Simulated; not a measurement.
# AlSb, carrier doping

The parent structure is AlSb in the zinc blende structure (space group F-43m, No. 216; a = 6.2256 Å).

Carriers are added at fixed cell with a uniform background; the Fermi–Dirac width is that of 300 K.

Levels (PAW, earlier PAW set): PBE (420 eV, scalar-relativistic without spin-orbit coupling); r2SCAN (500 eV, without spin-orbit coupling).

The base cell above is that of PBE; each level relaxes its own structures.

```tsv
case	shift of the gap caused by the change, PBE	shift of the gap caused by the change, r2SCAN
electrons 7.0×10^20 cm⁻³	-0.01 eV	-0.01 eV
electrons 3.0×10^21 cm⁻³	-0.03 eV	-0.04 eV
electrons 5.0×10^21 cm⁻³	-0.06 eV	-0.07 eV
holes 7.0×10^20 cm⁻³	+0.01 eV	+0.02 eV
holes 3.0×10^21 cm⁻³	+0.05 eV	+0.09 eV
holes 5.0×10^21 cm⁻³	+0.07 eV	+0.15 eV
```

The two levels differ by at most about 0.08 eV. They put the cases in the same order.

Carriers are added with a uniform compensating background; total energy and stress of such cells depend on the potential's zero and are not compared; many-body gap narrowing is missing at this level. Spin-orbit coupling, missing from the scalar runs, can matter with Sb. No phonon test of stability was made.
